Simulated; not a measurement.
Start from Li3Bi (space group Fm-3m, No. 225; a = 6.653 Å; a cell from a computed database, its experimental status unchecked).

Perturbation: the cell is scaled by 1.0388 in all directions; the atoms relax in the strained cell.

Levels (PAW): PBEsol (420 eV, no SOC); r2SCAN (500 eV, scalar-relativistic without spin-orbit coupling); HSE06 (420 eV, no SOC).

One geometry, relaxed with PBEsol, under each level:

```csv
level,band gap,lowest conduction level above the VBM at special points,electron mass,pressure
PBEsol,0.36 eV,X 0.36 eV; Γ 0.57 eV; U 1.12 eV; K 1.12 eV,"0.67 mₑ along k, 0.26 mₑ across (off the special points)",-2.72 GPa
r2SCAN,___,___,___,___
HSE06,___,___,–,–
```

Q: Give the withheld r2SCAN and HSE06 results.

A: 
- r2SCAN, band gap: 0.72 eV
- r2SCAN, lowest conduction level above the VBM at special points: X 0.72 eV; Γ 1.11 eV; U 1.52 eV; K 1.52 eV
- r2SCAN, electron mass: 0.64 mₑ along k, 0.26 mₑ across (at X)
- r2SCAN, pressure: -2.29 GPa
- HSE06, band gap: 0.75 eV
- HSE06, lowest conduction level above the VBM at special points: X 0.75 eV; Γ 1.08 eV; U 1.57 eV

Single points use the geometry relaxed with PBEsol. Their cutoffs differ, which shifts pressures a little. HSE06 gaps are upper bounds (no full band path). With Bi present, leaving out spin-orbit coupling can change the band edges. Masses are band curvatures over ±0.01 Å⁻¹ around the edge. Along k means along the line from Γ to the band edge. No phonon test of stability was made.
